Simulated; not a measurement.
Base system: HfO2 in the fluorite structure (space group Fm-3m, No. 225; a = 5.059 Å).

The other end (x = 1) is ZrO$_{2}$ in the fluorite structure (space group Fm-3m, No. 225): 10.98 Å³/atom, gap 3.89 eV; this end may not be an ambient phase.

Method: r2SCAN, PAW, 500 eV (no spin-orbit coupling), earlier PAW set.

For the base:

The band gap comes out as 4.30 eV and the volume per atom comes out as 10.79 Å³.

One thing is altered: a fraction x = 0.75 of the Hf sites is given to Zr, ordered in a cell of 12 atoms (starting symmetry I4/mmm) and fully relaxed.

Tabulated Pauling electronegativity and covalent radius: Hf 1.30, 1.75 Å; Zr 1.33, 1.75 Å.

Starting cell:

```
HfZr3O8
1.0
    0.00000    -5.08155     0.00000
    0.00000     0.00000    -5.08155
    5.08155     2.54078     2.54078
Hf Zr O
1 3 8
Direct
  0.00000   0.00000   0.00000
  0.50000   0.50000   0.00000
  0.75000   0.25000   0.50000
  0.25000   0.75000   0.50000
  0.87500   0.87500   0.25000
  0.37500   0.37500   0.25000
  0.62500   0.12500   0.75000
  0.12500   0.62500   0.75000
  0.62500   0.62500   0.75000
  0.12500   0.12500   0.75000
  0.37500   0.87500   0.25000
  0.87500   0.37500   0.25000
```

Q: Predict the new mean first-shell distances, band gap and gap character.

A: The mean first-shell distances amounts to Hf–O 2.193 Å (end compound 2.191 Å), Zr–O 2.203 Å (end compound 2.204 Å); the band gap shrinks by 0.39 eV, from 4.30 eV to 3.91 eV; the gap character (in this cell's own zone, which can be folded) comes out as indirect, M → Γ.

These are small ordered cells, not random alloys; other orderings at the same x differ. With Hf present, leaving out spin-orbit coupling can change the band edges. Stability against distortions was not tested. This is not the structure that HfO2 has at room temperature and ambient pressure. This is not the structure that ZrO2 has at room temperature and ambient pressure. k-point labels follow each cell's own Brillouin zone.
